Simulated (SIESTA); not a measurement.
Convergence study of the k-point mesh for a (001) slab of Ag (cut from a parent of space group no. 225; 4 atoms in the cell)

```
CELL_PARAMETERS angstrom
      2.90653     0.00000     0.00000
     -2.90653     2.90653     0.00000
      0.00000     0.00000    20.16570
ATOMIC_POSITIONS crystal
  Ag 0.00000 0.00000 0.44904
  Ag 0.00000 0.50000 0.34712
  Ag 0.00000 0.00000 0.65288
  Ag 0.00000 0.50000 0.55096
```

Method: GGA PBE, numerical atomic orbitals TZP, PseudoDojo PBE standard norm-conserving potentials (rewritten from UPF to PSML) (SIESTA).

Base settings: XC.functional = GGA; XC.authors = PBE; potentials = PseudoDojo PBE standard; PAO.BasisSize = TZP; PAO.EnergyShift = 0.01 Ry; MeshCutoff = 350 Ry; kgrid.MonkhorstPack = 7 7 1; OccupationFunction = FD; ElectronicTemperature = 0.1 eV; MaxSCFIterations = 150.

Only quantities that move along the ladder and can be compared are tabulated.

Core times come from one kind of shared machine, to one figure; runs under 30 s give none.

The starting cell has typed, rounded lattice constants, without a prior relaxation at this level. The slab is cut from that crystal, and its faces are unrelaxed. Its lattice was rescaled by up to half a per cent. Values carry the incompleteness of an atom-centred basis.

| kgrid.MonkhorstPack | free energy less the last step's (meV/atom) | largest difference of a force vector from the last step's (eV/Å) | core time / last (rough) |
|---|---|---|---|
| 3 3 1 | -56.21 | 0.230 | 0.3 |
| 4 4 1 | 72.13 | 0.143 | 0.2 |
| 5 5 1 | -23.54 | 0.141 | 0.2 |
| 6 6 1 | 30.34 | 0.017 | 0.2 |
| 7 7 1 | -10.65 | 0.057 | 0.4 |
| 8 8 1 | 10.24 | 0.049 | – |
| 10 10 1 | 0.37 | 0.004 | 0.3 |
| 11 11 1 | -1.76 | 0.020 | 0.3 |
| 13 13 1 | -1.66 | 0.007 | 0.2 |
| 16 16 1 | 0.06 | 0.006 | 0.3 |
| 18 18 1 | 0.01 | 0.007 | 0.6 |
| 22 22 1 | -0.06 | 0.001 | 0.3 |
| 25 25 1 | 0.09 | 0.002 | 0.6 |
| 30 30 1 | -0.07 | 0.001 | 0.7 |
| 35 35 1 | 0.03 | 0.000 | 0.8 |
| 41 41 1 | 0.00 | 0.000 | 1 |

Coarsest kgrid.MonkhorstPack that holds the free energy within 1 meV/atom of the last step, with all finer ones: 16 16 1, at about 0.3 of the last step's time; the step before is off by 1.7 meV/atom.

Coarsest kgrid.MonkhorstPack that holds the forces within 0.005 eV/Å of the last step, with all finer ones: 22 22 1, at about 0.3 of the last step's time; the step before is off by 0.007 eV/Å.
